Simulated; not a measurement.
# Mg3Sb2: pressure series

The parent structure is Mg3Sb2 (space group P-3m1, No. 164).

```
Mg3Sb2
1.0
    4.56691     0.00000     0.00000
   -2.28346     3.95506     0.00000
    0.00000     0.00000     7.24702
Sb Mg
2 3
Direct
  0.33333   0.66667   0.22875
  0.66667   0.33333   0.77125
  0.00000   0.00000   0.00000
  0.33333   0.66667   0.63354
  0.66667   0.33333   0.36646
```

Cell and atoms are relaxed at each pressure.

Calculations: r2SCAN, spin-orbit coupling left out.

| case | density | hole mass | width of the top valence band |
|---|---|---|---|
| base | 4.01 g/cm³ | 0.085 mₑ along c, 1.1 mₑ across (at Γ) | 2.59 eV |
| pressure −2 GPa | 3.82 g/cm³ | 0.080 mₑ along c, 1.3 mₑ across (at Γ) | 2.41 eV |
| pressure −1 GPa | 3.92 g/cm³ | 0.082 mₑ along c, 1.2 mₑ across (at Γ) | 2.51 eV |
| pressure 0.3 GPa | 4.04 g/cm³ | 0.085 mₑ along c, 1.1 mₑ across (at Γ) | 2.62 eV |
| pressure 0.7 GPa | ___ | ___ | ___ |
| pressure 1.5 GPa | 4.14 g/cm³ | 0.087 mₑ along c, 1.0 mₑ across (at Γ) | 2.70 eV |
| pressure 3 GPa | 4.25 g/cm³ | 0.089 mₑ along c, 0.96 mₑ across (at Γ) | 2.80 eV |
| pressure 5 GPa | 4.39 g/cm³ | 0.092 mₑ along c, 0.91 mₑ across (at Γ) | 2.92 eV |
| pressure 7.5 GPa | 4.55 g/cm³ | 0.093 mₑ along c, 0.85 mₑ across (at Γ) | 3.06 eV |
| pressure 10 GPa | 4.70 g/cm³ | 0.095 mₑ along c, 0.81 mₑ across (at Γ) | 3.17 eV |

Problem. Some entries are withheld; estimate them.

Solution. 
- pressure 0.7 GPa, density: 4.07 g/cm³
- pressure 0.7 GPa, hole mass: 0.086 mₑ along c, 1.1 mₑ across (at Γ)
- pressure 0.7 GPa, width of the top valence band: 2.65 eV

With Sb present, leaving out spin-orbit coupling can change the band edges. The levels and masses belong to the bands next to the band gap. Load acts through the strain it causes; cell and atoms are relaxed under it. Masses are band curvatures over ±0.01 Å⁻¹ around the edge. Whether these cells are dynamically stable was not tested. No other phases were tried under pressure.
